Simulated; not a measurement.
```xyz
24
Lattice="3.2893 0.0000 0.0000 0.0000 3.2893 0.0000 0.0000 0.0000 28.6851" Properties=species:S:1:pos:R:3 pbc="T T T"
Cd     0.0000     0.0000    -0.0203
O      1.6447     1.6447    -0.1078
Cd     1.6447     1.6447     2.4397
O      0.0000     0.0000     2.3800
Cd     0.0000     0.0000     4.8891
O      1.6447     1.6447     4.8710
Cd     1.6447     1.6447     7.3404
O      0.0000     0.0000     7.3585
Cd     0.0000     0.0000     9.7899
O      1.6447     1.6447     9.8495
Cd     1.6447     1.6447    12.2499
O      0.0000     0.0000    12.3374
Hf     0.0000     0.0000    14.6175
C      1.6447     1.6447    14.6742
Hf     1.6447     1.6447    16.9702
C      0.0000     0.0000    16.9571
Hf     0.0000     0.0000    19.2924
C      1.6447     1.6447    19.2930
Hf     1.6447     1.6447    21.6223
C      0.0000     0.0000    21.6216
Hf     0.0000     0.0000    23.9444
C      1.6447     1.6447    23.9575
Hf     1.6447     1.6447    26.2971
C      0.0000     0.0000    26.2404
```

All values below come from PBE (plane waves to 420 eV, PAW). Scalar-relativistic, without spin–orbit coupling. Its k-point mesh 11×11×2, Fermi–Dirac width 0.05 eV.

Q: This cell holds two materials in layers. Name them, and say how far the bulk oxide is strained when held on this in-plane lattice and free to relax along the normal.

A: A (001) superlattice of 6 layers of CdO and 6 of HfC (both in the rock salt type), in-plane lattice that of HfC; the cell holds Cd6O6Hf6C6.
The strain of bulk CdO held on this lattice, in plane and along the normal is -2.43 %, then +2.90 %.
